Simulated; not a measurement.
Start of a relaxation of Os 3C with twin stacking, 12 layers (in a parent form that need not be the stable one):

```xyz
12
Lattice="2.7271 0.0000 0.0000 -1.3635 2.3617 0.0000 0.0000 0.0000 26.7199" Properties=species:S:1:pos:R:3 pbc="T T T"
Os     0.0000     0.0000     0.0000
Os     0.0000     1.5745     2.2267
Os     0.0000     3.1490     4.4533
Os     0.0000     0.0000     6.6800
Os     0.0000     1.5745     8.9066
Os     0.0000     3.1490    11.1333
Os     0.0000     0.0000    13.3599
Os     0.0000     3.1490    15.5866
Os     0.0000     1.5745    17.8133
Os     0.0000     0.0000    20.0399
Os     0.0000     3.1490    22.2666
Os     0.0000     1.5745    24.4932
```

Level of theory: PBE (plane waves to 420 eV, PAW). No spin–orbit coupling. Its k-point mesh 27×27×4, Fermi–Dirac width 0.1 eV.

Held fixed: cell quantities a, b, gamma; free forces relaxed under 0.01 eV/Å.

Problem. What does it relax into, and how much energy is released?

Solution. The energy falls by 0.054 eV, and the end has space group P6_3/mmc, which the start had and the run cannot lower.

```xyz
12
Lattice="2.7271 0.0000 0.0000 -1.3635 2.3617 0.0000 0.0000 0.0000 26.6303" Properties=species:S:1:pos:R:3 pbc="T T T"
Os     0.0000     0.0000     0.0000
Os     0.0000     1.5745     2.1796
Os     0.0000     3.1490     4.4418
Os     0.0000     0.0000     6.6576
Os     0.0000     1.5745     8.8734
Os     0.0000     3.1490    11.1356
Os     0.0000     0.0000    13.3152
Os     0.0000     3.1490    15.4947
Os     0.0000     1.5745    17.7570
Os     0.0000     0.0000    19.9728
Os     0.0000     3.1490    22.1885
Os     0.0000     1.5745    24.4508
```
